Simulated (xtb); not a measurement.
xtb 6.7.1, GFN2-xTB: Sn(H)2(NMe2)2 (C[N](C)[SnH2][N](C)C), 21 atoms. The geometry is a generated start, not checked to be a minimum at this level.

| Quantity | Result |
|---|---|
| run flags | --grad |
| method | GFN2-xTB |
| --acc | 1 (default) |
| --etemp (K) | 300 (default) |
| basis functions | 48 |
| valence electrons | 44 |

```xyz
21

Sn     0.0012    -0.2591    -1.1946
N      1.5395    -0.3513     0.1522
C      2.7246    -1.0896    -0.2186
C      1.8745     0.8463     0.8865
N     -1.5606     0.4228    -0.0628
C     -1.7969    -0.1955     1.2227
C     -2.8048     0.6977    -0.7408
H      0.0185     0.8646    -2.4917
H     -0.0096    -1.8407    -1.8695
H      2.4496    -1.9554    -0.8152
H      3.2225    -1.4405     0.6862
H      3.4416    -0.4874    -0.7893
H      0.9667     1.3895     1.1427
H      2.3842     0.5657     1.8126
H      2.5360     1.5148     0.3251
H     -2.3855    -1.1177     1.1435
H     -0.8469    -0.4212     1.7029
H     -2.3507     0.5059     1.8526
H     -3.3804     1.4082    -0.1448
H     -2.6073     1.1435    -1.7131
H     -3.4163    -0.2004    -0.8868
```

One run each on 1 thread. Values of broydamp tried: 0.02, 0.05, 0.1, 0.2, 0.4 (default), 0.6, 0.8, 1.

### Question
Which value of broydamp needs the fewest SCC iterations, and what happens away from it?

### Answer
Fewest SCC iterations: 0.2 with 14. The count rises to 33 at 1. All converge to one solution.

```
broydamp       SCC iterations            end
-------------  --------------  -------------
0.02                       21  same solution
0.05                       20  same solution
0.1                        17  same solution
0.2                        14  same solution
0.4 (default)              16  same solution
0.6                        19  same solution
0.8                        24  same solution
1                          33  same solution
```
